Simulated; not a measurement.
Input:

Host crystal: monolayer 1H MoS2, with a band gap (PBE, scalar-relativistic without spin-orbit coupling).

End structure of CO on monolayer 1H MoS2, one in a 3x3 cell, started at the site 'top S':

```xyz
29
Lattice="9.5540 0.0000 0.0000 -4.7770 8.2740 0.0000 0.0000 0.0000 22.5000" Properties=species:S:1:pos:R:3 pbc="T T T"
Mo     0.0000     1.8390    11.2502
Mo    -1.5922     4.5966    11.2496
Mo    -3.1847     7.3545    11.2494
Mo     3.1847     1.8390    11.2502
Mo     1.5923     4.5967    11.2500
Mo     0.0000     7.3547    11.2499
Mo     6.3693     1.8388    11.2501
Mo     4.7769     4.5966    11.2496
Mo     3.1846     7.3547    11.2499
S      1.5923     0.9189    12.8126
S     -0.0002     3.6777    12.8130
S     -1.5924     6.4352    12.8125
S      4.7770     0.9194    12.8130
S      3.1848     3.6777    12.8130
S      1.5923     6.4353    12.8129
S      7.9616     0.9194    12.8130
S      6.3693     3.6776    12.8127
S      4.7770     6.4352    12.8125
S      1.5923     0.9197     9.6872
S      0.0002     3.6773     9.6869
S     -1.5921     6.4353     9.6867
S      4.7769     0.9196     9.6872
S      3.1845     3.6773     9.6869
S      1.5923     6.4354     9.6870
S      7.9617     0.9196     9.6872
S      6.3693     3.6771     9.6868
S      4.7768     6.4353     9.6867
C      1.5923     1.8735    16.7194
O      1.5923     0.9627    17.3972
```

Model: 29-atom slab, 2x2x1 mesh, Fermi-Dirac 0.01 eV, dipole correction, 1 atoms held, the rest relaxed; held to the part of the start's symmetry that mesh and held atoms allow; no spin, no spin-orbit, no U, no dispersion correction. At the end no host atom lies within bonding distance. In PBE it is, or lies within 0.03 eV of, the lowest of the starts that converged.

A negative adsorption energy means that the adsorbate is more stable on the surface than in its reference.

Problem. Predict the adsorption energy against CO(g) from PBE.

Solution. -0.011 eV

Problem. What change of the step from the bottom to the top vacuum level, against the clean slab does PBE give?

Solution. -0.052 eV
